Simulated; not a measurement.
Take CaSe in the rock salt structure (space group Fm-3m, No. 225) as the base.

```
CELL_PARAMETERS angstrom
      0.00000     2.97897     2.97897
      2.97897     0.00000     2.97897
      2.97897     2.97897     0.00000
ATOMIC_POSITIONS crystal
  Ca 0.00000 0.00000 0.00000
  Se 0.50000 0.50000 0.50000
```

Cartesian axes are those of the cell as printed.

Computed with PBE (PAW; 420 eV plane waves; spin-orbit coupling left out).

Before the change:

| Property | Value |
|---|---|
| Electron mass | 1.4 mₑ along k, 0.29 mₑ across (at X) |
| Valley order | X along ⟨100⟩ 2.08 eV; Γ 3.23 eV |

Modification: uniaxial strain ε_zz = +0.50 %, all other strain components held at zero; the atoms relax in the strained cell.

Question: What does the calculation give for the electron mass, valley order and energy relative to the base after the change?

Answer: The electron mass stays 1.4 mₑ along k, 0.29 mₑ across (at X); the valley order (the lowest conduction-band minima on the path, energy above the VBM, named in the base's zone) goes from X along ⟨100⟩ 2.08 eV; Γ 3.23 eV to X along [100] 2.09 eV; X along [001] 2.10 eV; Γ 3.20 eV; the energy stays essentially unchanged.

The levels and masses belong to the bands next to the band gap. Masses are band curvatures over ±0.01 Å⁻¹ around the edge. Along k means along the line from Γ to the band edge. Whether these cells are dynamically stable was not tested.
